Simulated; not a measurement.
**Spinel CdAl2O4: band gap by level of theory**

No measured gap is used here.

| level (code) | value (eV) | cell (Å³/atom) |
|---|---|---|
| LDA | 2.80 | 10.41 |
| PBE | 2.90 | 10.41 |
| PBE-D3(BJ) | 2.80 | 10.62 |
| r²SCAN | 3.47 | 10.41 |
| B3LYP (VWN-RPA form) | 4.94 | 10.41 |
| PBE0 | 5.26 | 10.41 |
| r²SCAN0 | 5.65 | 10.41 |
| Hartree–Fock | 13.26 | 10.41 |

Computed values are for a static lattice. Levels without +SOC have no spin–orbit coupling; where heavier elements are present it shifts gaps, mostly down, and can invert bands.  PBE-D3(BJ): the gap is read on the k mesh or supercell of the run alone and can be too large. Values are at the measured cell (atoms relaxed with PBEsol); PBE-D3(BJ) at the level's own equilibrium cell. Cutoffs and k meshes differ between the levels. The program's density-functional and Hartree–Fock values are scalar-relativistic unless marked +SOC, with PAW data made under PBE.

The program is a first-principles code.
